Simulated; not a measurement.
We look at the energy of one form of SiC over another. The value is E(A) − E(B), in meV per atom.

A: SiC (NiAs type, P6₃/mmc), 4 atoms in the cell; this is a structure built by hand that this text hasn't matched to a measured one, k-point mesh 18×18×8 on the run's own vectors.
```
CELL_PARAMETERS angstrom
      2.87069     0.00000     0.00000
     -1.43535     2.48609     0.00000
      0.00000     0.00000     4.75338
ATOMIC_POSITIONS crystal
  Si 0.00000 0.00000 0.00000
  Si 0.00000 0.00000 0.50000
  C  0.33333 0.66667 0.25000
  C  0.66667 0.33333 0.75000
```

B: SiC (rock salt, Fm-3m), 2 atoms in the cell; this is a structure built by hand that this text hasn't matched to a measured one, k-point mesh 14×14×14 on the run's own vectors.
```
CSi
1.0
    0.00000     2.02766     2.02766
    2.02766     0.00000     2.02766
    2.02766     2.02766     0.00000
Si C
1 1
Direct
  0.00000   0.00000   0.00000
  0.50000   0.50000   0.50000
```

Computed with an electronic-structure code (plane waves, PAW), the program's default PAW set, cutoff 420 eV, 500 eV for r2SCAN. The structures are at rest with PBE; other levels are single points on them, but for the rows marked own geometry. Neutral cells; Fermi-Dirac smearing of at most 0.05 eV in the solids, energies taken to zero width. The lattices are those relaxed with PBE, so at other levels the solids can be strained, which adds to the spread. A dispersion term (D3(BJ), or D4 for r2SCAN) was computed beside these levels and is taken off wherever the name lacks it. Static lattices, no vibrational contributions.

Levels: PBE, PBE+D3(BJ), LDA, RPBE, r2SCAN, r2SCAN (own geometry).

**Question.** Say for each level which of the two is the more stable.

**Answer.** SiC (rock salt, Fm-3m) (B): PBE (45), PBE+D3(BJ) (49), LDA (56), RPBE (41), r2SCAN (28), r2SCAN (own geometry) (27) (values in meV/atom; within 4 meV/atom of zero counts as too close to call). The levels span 29 meV/atom, from r2SCAN (own geometry) (27) to LDA (56).

The program is a first-principles code.
